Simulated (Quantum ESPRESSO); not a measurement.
Quantum ESPRESSO is run on the (001) slab of NiGe (cut from a parent of space group no. 62; 8 atoms in the cell), and the run fails. The aim is a self-consistent single point with DFT, PBE, plane waves, PSlibrary PAW (PBE) pseudopotentials.

This input was run:

```fortran
&CONTROL
    calculation = 'scf'
    prefix = 'run'
    outdir = './work'
    pseudo_dir = './'
    verbosity = 'high'
    tprnfor = .true.
    tstress = .true.
/
&SYSTEM
    ibrav = 0
    celldm(1) = 6.52129368
    nat = 8
    ntyp = 3
    ecutwfc = 50
    ecutrho = 300
    occupations = 'smearing'
    smearing = 'marzari-vanderbilt'
    degauss = 0.0099958
/
&ELECTRONS
    conv_thr = 1.0d-10
    mixing_beta = 0.5
/
ATOMIC_SPECIES
Ni    58.6934  Ni.pbe-n-kjpaw_psl.1.0.0.UPF
Ge    72.6300  Ge.pbe-n-kjpaw_psl.1.0.0.UPF
ATOMIC_POSITIONS {crystal}
Ni    0.25484400    0.50776700    0.47838900
Ni    0.75736500    0.48646200    0.33406400
Ni    0.74154000    0.99917500    0.66915000
Ni    0.24895900    0.00602400    0.52295200
Ge    0.24732200    0.68458800    0.62983200
Ge    0.75711200    0.31195100    0.56050700
Ge    0.74564700    0.81193500    0.43517900
Ge    0.24721200    0.19209800    0.36992600
K_POINTS {automatic}
5 3 1  0 0 0
CELL_PARAMETERS {alat}
   1.00000000     0.00000000     0.00000000
   0.00000000     1.54441424     0.00000000
   0.00000000     0.00000000     4.37179071
```

Log, with long lists cut:

```
     This program is part of the open-source Quantum ESPRESSO suite
     for quantum simulation of materials; please cite

 %%%%%%%%%%%%%%%%%%%%%%%%%%%%%%%%%%%%%%%%%%%%%%%%%%%%%%%%%%%%%%%%%%%%%%%%%%%%%%
     Error in routine  card_atomic_species (5010):
     cannot read atomic specie from: ATOMIC_POSITIONS {crystal}
 %%%%%%%%%%%%%%%%%%%%%%%%%%%%%%%%%%%%%%%%%%%%%%%%%%%%%%%%%%%%%%%%%%%%%%%%%%%%%%

     stopping ...
```

Q: From the messages shown, name the fault and mend the input.

A: The fault is a species count that does not match the list of species. The number of species decides how many lines of the species card are read. To fix it, make the count match the list. The program stopped before any SCF iteration.

The sound input it was made from differs as follows (other fixes are possible):
```diff
-    ntyp = 3
+    ntyp = 2
```

With that input, the run converged in 23 iterations: free energy E − TS -19036.0387 eV; Fermi level (on the code's own zero) 1.84 eV; pressure averaged over the cell with its vacuum -0.46 GPa; largest force (vector length) 1.226 eV/Å (DFT, PBE, plane waves, PSlibrary PAW (PBE) pseudopotentials).

On the sound input: the starting cell comes from a database of computed structures (which also holds hypothetical and non-ambient phases and stackings), without a prior relaxation at this level. The slab is cut from that crystal, and its faces are unrelaxed. Its atoms were displaced at random. Spin polarisation is off. Forces in this geometry exceed 1 eV/Å. Without a gap this mesh is coarse (it stands for a supercell whose shortest in-plane vector is 16 Å).
